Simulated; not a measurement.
TaP (0 0 1) on alpha cristobalite (0 0 1) (film strained to the substrate, started from cuts of the bulks and a machine-learned relaxation)

A periodic stack without vacuum, TaP (0 0 1) on alpha cristobalite (0 0 1) (film strained to the substrate, started from cuts of the bulks and a machine-learned relaxation): substrate slab Si14O32, film Ta20P20, surface cells [[-1, 1], [-1, -1]] and [[-2, 1], [-1, -2]], film strained by -3.7 and -3.7 %, outermost planes O/O and P/Ta as cut, which need not be the usual terminations and can put a slab off its formula.

The start was prepared with a machine-learned potential, and the result is one local minimum, with the in-plane cell held and forces under 0.04 eV/Å; the film can end far from its bulk form.

All values below come from PBE (plane waves to 420 eV, PAW). Scalar-relativistic, without spin–orbit coupling; the runs are not spin-polarised; PBE gaps are too small against experiment. Its k-point mesh 4×4×1, Fermi–Dirac width 0.05 eV.

```
Item                                                                                        Value
--------------------------------------------------------------------------------  ---------------
interface area                                                                            51.7 Å²
period                                                                                    25.99 Å
gaps between the outermost planes at the two interfaces                           1.25 and 1.51 Å
O–Ta contacts across the interfaces within 1.22 times the sum of covalent radii   10, mean 2.19 Å
Si–Ta contacts across the interfaces within 1.22 times the sum of covalent radii   2, mean 2.88 Å
O–P contacts across the interfaces within 1.22 times the sum of covalent radii     2, mean 1.64 Å
```

```
CELL_PARAMETERS angstrom
      7.18820     0.00013     0.07162
      0.00007     7.18849    -0.02436
      1.16178    -2.78526    26.00791
ATOMIC_POSITIONS crystal
  Si 0.21657 0.06805 0.21404
  Si 0.72127 0.57112 0.21406
  Si 0.74482 0.02161 0.07329
  Si 0.24916 0.50561 0.07326
  Si 0.48318 0.79139 0.14303
  Si 0.98283 0.29202 0.14434
  Si 0.45511 0.34730 0.28348
  Si 0.95459 0.84830 0.28577
  O  0.29430 0.25165 0.24770
  O  0.79444 0.75147 0.24995
  O  0.38945 0.97137 0.17777
  O  0.89912 0.47712 0.17885
  O  0.65971 0.86491 0.10857
  O  0.16221 0.35144 0.10843
  O  0.56323 0.63879 0.17764
  O  0.05328 0.13418 0.17868
  O  0.42408 0.43679 0.03227
  O  0.91173 0.93080 0.03178
  O  0.62990 0.41421 0.24760
  O  0.12852 0.91633 0.24978
  O  0.58626 0.05765 0.03227
  O  0.09882 0.56324 0.03171
  O  0.32021 0.69048 0.10857
  O  0.81738 0.20400 0.10851
  Si 0.15082 0.17836 0.49621
  Si 0.67335 0.68659 0.49623
  Si 0.68907 0.13001 0.35523
  Si 0.19344 0.62331 0.35522
  Si 0.42679 0.90533 0.42663
  Si 0.92719 0.40442 0.42473
  O  0.21785 0.37750 0.52917
  O  0.72851 0.84766 0.54036
  O  0.32712 0.08363 0.46088
  O  0.84619 0.59325 0.45879
  O  0.59793 0.98107 0.39128
  O  0.10580 0.46550 0.38920
  O  0.51212 0.75277 0.46051
  O  0.99379 0.24099 0.45834
  O  0.36607 0.52956 0.31818
  O  0.86436 0.02973 0.32058
  O  0.59207 0.51438 0.52922
  O  0.07737 0.05299 0.54034
  O  0.53059 0.19267 0.31813
  O  0.03150 0.69457 0.32047
  O  0.27086 0.80247 0.39062
  O  0.76378 0.31629 0.38854
  Ta 0.88446 0.48745 0.63308
  Ta 0.07821 0.08193 0.62317
  Ta 0.47802 0.27598 0.63233
  Ta 0.69475 0.88510 0.62315
  Ta 0.29106 0.69840 0.63240
  Ta 0.93632 0.42611 0.97181
  Ta 0.09788 0.01993 0.97184
  Ta 0.51692 0.22393 0.97375
  Ta 0.71327 0.83586 0.97107
  Ta 0.32121 0.60957 0.97103
  P  0.19677 0.38733 0.59194
  P  0.39331 0.96956 0.58844
  P  0.77957 0.19436 0.59067
  P  0.00624 0.74661 0.59063
  P  0.58828 0.55488 0.59198
  P  0.02510 0.70682 0.93103
  P  0.22770 0.29781 0.93104
  P  0.63753 0.51014 0.93456
  P  0.82293 0.11555 0.93098
  P  0.41146 0.90635 0.93462
  Ta 0.14055 0.47768 0.85823
  Ta 0.34027 0.07650 0.85822
  Ta 0.73947 0.27874 0.85814
  Ta 0.93879 0.87767 0.85810
  Ta 0.53925 0.67822 0.85954
  Ta 0.06054 0.63264 0.74408
  Ta 0.26550 0.23147 0.74461
  Ta 0.66444 0.43096 0.74392
  Ta 0.86213 0.03208 0.74446
  Ta 0.45922 0.83241 0.74444
  P  0.84745 0.56250 0.81852
  P  0.04811 0.16213 0.81859
  P  0.44925 0.36304 0.81875
  P  0.64620 0.96064 0.81869
  P  0.24668 0.76099 0.81867
  P  0.97475 0.31041 0.70395
  P  0.16731 0.92064 0.70402
  P  0.57316 0.11112 0.70398
  P  0.76607 0.72113 0.70394
  P  0.37006 0.51625 0.70547
```
